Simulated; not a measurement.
Polymorphs of Si, PBEsol with spin-orbit coupling, rigid bands; geometry: cell and atoms relaxed with PBEsol.
- Fd-3m, primitive cell of 2: a = b = c = 3.8423 Å, α = β = γ = 60.00°
- P6_3/mmc, primitive cell of 4: a = 3.825 Å, b = 3.825 Å, c = 6.324 Å, α = 90.00°, β = 90.00°, γ = 120.00°

```
Space group  volume per atom (Å³)  band gap  electron conductivity mass  hole conductivity mass  Seebeck coefficient, n-type 1e19 cm⁻³
-----------  --------------------  --------  --------------------------  ----------------------  -------------------------------------
Fd-3m                        20.1   0.45 eV                         [?]                 0.35 mₑ                              -309 μV/K
P6_3/mmc                     20.0   0.28 eV                     0.28 mₑ                 0.45 mₑ                              -305 μV/K
```

Problem. What belongs in the gaps?

Solution. 
- Fd-3m, electron conductivity mass: 0.28 mₑ

Masses are for dilute carriers at 300 K, harmonic means over directions unless an axis is named. Seebeck coefficients are for the stated density at 300 K, with one relaxation time for all states and whether or not that doping can be reached.

Si (P6_3/mmc) is not the form stable at room temperature and pressure; it is a metastable, high-pressure, high- or low-temperature or hypothetical form.
